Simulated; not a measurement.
The parent structure is GaN (space group P4_2/mnm, No. 136; a = 5.470 Å, c = 3.183 Å; a hypothetical phase, not in the database extracts checked). Axes: x, y, z lie along a, b, c of the conventional cell.

Perturbation: tensile biaxial strain of 1.17 % in the plane normal to [001], as in epitaxy on a mismatched substrate; the out-of-plane cell vector and the atoms relax.

Levels (PAW): PBEsol (420 eV, without spin-orbit coupling); r2SCAN (500 eV, no spin-orbit coupling).

The geometry is relaxed with PBEsol.

- PBEsol lowest conduction level above the VBM at special points = Γ 1.82 eV; X 4.11 eV; A 4.22 eV; M 4.63 eV
- PBEsol pressure = -2.40 GPa
- PBEsol width of the top valence band = 1.89 eV

Task: Predict the lowest conduction level above the VBM at special points, pressure and width of the top valence band from r2SCAN.

Result: The lowest conduction level above the VBM at special points becomes Γ 2.27 eV; X 4.64 eV; A 4.82 eV; M 5.23 eV (PBEsol: Γ 1.82 eV; X 4.11 eV; A 4.22 eV; M 4.63 eV); the pressure decreases by 0.26 GPa (-2.40 GPa → -2.66 GPa); the width of the top valence band grows by 0.035 eV to 1.93 eV.

Single points use the geometry relaxed with PBEsol. Their cutoffs differ, which shifts pressures a little. The levels and masses belong to the bands next to the band gap. No phonon test of stability was made.
